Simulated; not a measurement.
Start of a relaxation of Hf-slab on SnS2 (a run towards one local minimum of the spacing) (SnS2 octahedral (1T); with S of the lower layer towards Hf of the upper; layers strained to one cell):

```
CELL_PARAMETERS angstrom
      6.34673     0.00000     0.00000
     -3.17337     5.49643     0.00000
      0.00000     0.00000    31.36000
ATOMIC_POSITIONS crystal
  S  0.33333 0.00000 0.28699
  S  0.66667 0.66667 0.28699
  S  0.00000 0.33333 0.28699
  Sn 0.00000 0.00000 0.33418
  Sn 0.33333 0.66667 0.33418
  Sn 0.66667 0.33333 0.33418
  S  0.33333 0.33333 0.38138
  S  0.66667 0.00000 0.38138
  S  0.00000 0.66667 0.38138
  Hf 0.50000 0.50000 0.47385
  Hf 0.50000 0.00000 0.47385
  Hf 0.00000 0.50000 0.47385
  Hf 0.00000 0.00000 0.47385
  Hf 0.66667 0.33333 0.55357
  Hf 0.66667 0.83333 0.55357
  Hf 0.16667 0.33333 0.55357
  Hf 0.16667 0.83333 0.55357
  Hf 0.50000 0.50000 0.63329
  Hf 0.50000 0.00000 0.63329
  Hf 0.00000 0.50000 0.63329
  Hf 0.00000 0.00000 0.63329
  Hf 0.66667 0.33333 0.71301
  Hf 0.66667 0.83333 0.71301
  Hf 0.16667 0.33333 0.71301
  Hf 0.16667 0.83333 0.71301
```

Computed with PBE+D3(BJ) (plane waves to 420 eV, PAW). Scalar-relativistic, without spin–orbit coupling. Its k-point mesh 6×6×1, Fermi–Dirac width 0.05 eV. A dipole correction is on.

Held fixed: the whole cell; x and y of atoms 18, 19, 20, 21, 22, 23, 24, 25 are held; free forces relaxed under 0.012 eV/Å.

Task: What does it relax into, and how much energy is released?

Result: The energy falls by 5.524 eV, and the end has space group P3, which the start had and the run cannot lower; the largest move of an atom within the cell is 1.408 Å (S8).

```
CELL_PARAMETERS angstrom
      6.34673     0.00000     0.00000
     -3.17337     5.49643     0.00000
      0.00000     0.00000    31.36000
ATOMIC_POSITIONS crystal
  S  0.33883 0.98275 0.29378
  S  0.64391 0.66117 0.29378
  S  0.01725 0.35609 0.29378
  Sn 0.00000 0.00000 0.33737
  Sn 0.33333 0.66667 0.34706
  Sn 0.66667 0.33333 0.33783
  S  0.33393 0.17061 0.41181
  S  0.82939 0.16332 0.41181
  S  0.83668 0.66607 0.41181
  Hf 0.49864 0.50380 0.46567
  Hf 0.49620 0.99484 0.46567
  Hf 0.00516 0.50136 0.46567
  Hf 0.00000 0.00000 0.46750
  Hf 0.66667 0.33333 0.54325
  Hf 0.66356 0.83214 0.54457
  Hf 0.16857 0.33644 0.54457
  Hf 0.16786 0.83143 0.54457
  Hf 0.50000 0.50000 0.62744
  Hf 0.50000 0.00000 0.62744
  Hf 0.00000 0.50000 0.62744
  Hf 0.00000 0.00000 0.62759
  Hf 0.66667 0.33333 0.70301
  Hf 0.66667 0.83333 0.70305
  Hf 0.16667 0.33333 0.70305
  Hf 0.16667 0.83333 0.70305
```
